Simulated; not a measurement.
Step 12 of a relaxation of a melt-quenched model of amorphous B10C6Te36. It is a model cell: composition and starting density were chosen by hand, and all elements were melted together.

```xyz
52
Lattice="11.0032 0.0000 0.0000 0.0000 11.0032 0.0000 0.0000 0.0000 11.0032" Properties=species:S:1:pos:R:3 pbc="T T T"
B      4.7387     3.9288     9.8164
B      1.5562     2.0124     2.5025
B      0.7908     0.6872     5.9795
B     10.5322     5.4978     2.2521
B     10.8172     2.8308     4.0822
B      0.4834     3.7943     0.3739
B      0.2448     2.2776     5.6264
B      9.1477     6.8316     0.0819
B      4.8536     6.4406     3.7694
B      6.6334     9.0282     8.9381
C      8.4237     7.5261     9.9489
C      7.1187     7.9220     9.8789
C      0.2208     4.1611     1.8368
C      0.5236     3.1458     2.7732
C      4.9492     7.9193     3.7045
C     10.7399     4.0250    10.0835
Te     1.7027     7.9325     6.4091
Te     2.0425     2.1764     0.2954
Te     5.8262     7.0545     0.4010
Te     8.7263    10.8552     7.2325
Te     6.4990     0.0903     5.1238
Te     6.7355     8.8744     3.2322
Te     5.6580     2.9915     6.5367
Te     6.4918     4.8087     8.6718
Te    11.0442     7.3401     0.9554
Te     8.3745     5.2814     1.4361
Te     0.5041     0.5580     8.2572
Te     3.0063     0.2664     5.6560
Te     3.3573     2.4551     3.8704
Te     0.7150    10.8574     2.3907
Te     8.3365     6.5580     5.9553
Te     8.6813     2.2628     3.6710
Te     2.9900     5.5389     2.9412
Te     1.8136     3.7673     6.2848
Te    10.5232    10.0958     4.9139
Te     3.0702     8.7652     3.3475
Te     0.5405     5.1851     8.5706
Te     3.2315     5.7288    10.1698
Te     3.5958     9.8792    11.6945
Te     2.1598     9.3771     8.8737
Te     9.1272     2.7826     6.5069
Te     5.5811     8.8273     7.0163
Te     6.4895     5.0498     4.2223
Te     9.4742    11.3122     0.5726
Te     4.0218     6.3476     7.4341
Te     5.3887     3.3565     0.8837
Te    10.8962     5.8952     4.4935
Te     9.0926     2.8382     9.7713
Te     5.7535     0.5536     1.4829
Te     3.7704     2.3021     8.5657
Te     6.9222    11.1652     9.6360
Te     9.6882     8.1114     8.3134
```

Level of theory: PBE-D3(BJ), scalar-relativistic without spin-orbit coupling, PAW (unnamed code default set, large-core Te) (plane waves to 420 eV). Sampling: one k-point at (1/4, 1/4, 1/4); Fermi-Dirac width 0.05 eV; no spin polarisation.

Question: Give the forces on the atoms.

Answer: 
```json
[
 {"atom": "B1", "Fx": "-0.06", "Fy": "0.04", "Fz": "-0.04"},
 {"atom": "B2", "Fx": "-0.09", "Fy": "0.08", "Fz": "0.03"},
 {"atom": "B3", "Fx": "-0.01", "Fy": "0.14", "Fz": "-0.01"},
 {"atom": "B4", "Fx": "0.02", "Fy": "0.00", "Fz": "0.02"},
 {"atom": "B5", "Fx": "0.08", "Fy": "-0.10", "Fz": "-0.03"},
 {"atom": "B6", "Fx": "0.02", "Fy": "-0.04", "Fz": "0.00"},
 {"atom": "B7", "Fx": "0.06", "Fy": "-0.03", "Fz": "-0.01"},
 {"atom": "B8", "Fx": "-0.11", "Fy": "-0.01", "Fz": "-0.03"},
 {"atom": "B9", "Fx": "-0.09", "Fy": "-0.06", "Fz": "0.05"},
 {"atom": "B10", "Fx": "-0.07", "Fy": "0.04", "Fz": "0.04"},
 {"atom": "C11", "Fx": "-0.21", "Fy": "0.04", "Fz": "0.17"},
 {"atom": "C12", "Fx": "0.26", "Fy": "0.05", "Fz": "-0.09"},
 {"atom": "C13", "Fx": "0.17", "Fy": "-0.43", "Fz": "0.33"},
 {"atom": "C14", "Fx": "-0.15", "Fy": "0.39", "Fz": "-0.26"},
 {"atom": "C15", "Fx": "0.06", "Fy": "-0.18", "Fz": "0.03"},
 {"atom": "C16", "Fx": "0.11", "Fy": "0.04", "Fz": "0.03"},
 {"atom": "Te17", "Fx": "-0.01", "Fy": "0.00", "Fz": "0.01"},
 {"atom": "Te18", "Fx": "0.01", "Fy": "0.00", "Fz": "0.00"},
 {"atom": "Te19", "Fx": "-0.10", "Fy": "0.02", "Fz": "-0.09"},
 {"atom": "Te20", "Fx": "-0.04", "Fy": "0.07", "Fz": "-0.05"},
 {"atom": "Te21", "Fx": "0.05", "Fy": "0.04", "Fz": "-0.01"},
 {"atom": "Te22", "Fx": "-0.01", "Fy": "0.02", "Fz": "-0.05"},
 {"atom": "Te23", "Fx": "0.06", "Fy": "0.06", "Fz": "-0.12"},
 {"atom": "Te24", "Fx": "0.06", "Fy": "0.06", "Fz": "0.12"},
 {"atom": "Te25", "Fx": "0.10", "Fy": "-0.03", "Fz": "0.03"},
 {"atom": "Te26", "Fx": "0.03", "Fy": "0.08", "Fz": "-0.01"},
 {"atom": "Te27", "Fx": "0.01", "Fy": "-0.03", "Fz": "0.06"},
 {"atom": "Te28", "Fx": "-0.06", "Fy": "0.00", "Fz": "-0.04"},
 {"atom": "Te29", "Fx": "0.04", "Fy": "-0.16", "Fz": "-0.08"},
 {"atom": "Te30", "Fx": "0.04", "Fy": "0.08", "Fz": "0.00"},
 {"atom": "Te31", "Fx": "0.02", "Fy": "0.10", "Fz": "0.04"},
 {"atom": "Te32", "Fx": "0.02", "Fy": "0.00", "Fz": "-0.03"},
 {"atom": "Te33", "Fx": "0.10", "Fy": "0.12", "Fz": "0.03"},
 {"atom": "Te34", "Fx": "0.00", "Fy": "0.02", "Fz": "-0.01"},
 {"atom": "Te35", "Fx": "-0.09", "Fy": "0.00", "Fz": "0.03"},
 {"atom": "Te36", "Fx": "-0.04", "Fy": "0.03", "Fz": "0.01"},
 {"atom": "Te37", "Fx": "-0.10", "Fy": "-0.04", "Fz": "0.01"},
 {"atom": "Te38", "Fx": "0.11", "Fy": "-0.07", "Fz": "0.02"},
 {"atom": "Te39", "Fx": "-0.03", "Fy": "0.06", "Fz": "0.06"},
 {"atom": "Te40", "Fx": "0.03", "Fy": "-0.04", "Fz": "-0.07"},
 {"atom": "Te41", "Fx": "0.01", "Fy": "-0.07", "Fz": "-0.04"},
 {"atom": "Te42", "Fx": "0.03", "Fy": "-0.03", "Fz": "0.09"},
 {"atom": "Te43", "Fx": "0.00", "Fy": "0.03", "Fz": "-0.08"},
 {"atom": "Te44", "Fx": "0.03", "Fy": "-0.02", "Fz": "0.04"},
 {"atom": "Te45", "Fx": "-0.01", "Fy": "-0.01", "Fz": "0.03"},
 {"atom": "Te46", "Fx": "0.00", "Fy": "-0.09", "Fz": "0.00"},
 {"atom": "Te47", "Fx": "0.00", "Fy": "-0.02", "Fz": "0.04"},
 {"atom": "Te48", "Fx": "-0.11", "Fy": "-0.02", "Fz": "-0.02"},
 {"atom": "Te49", "Fx": "0.01", "Fy": "-0.05", "Fz": "0.00"},
 {"atom": "Te50", "Fx": "-0.10", "Fy": "-0.03", "Fz": "-0.05"},
 {"atom": "Te51", "Fx": "-0.05", "Fy": "-0.06", "Fz": "-0.07"},
 {"atom": "Te52", "Fx": "-0.01", "Fy": "0.00", "Fz": "-0.02"}
]
```
(forces in eV/Å)
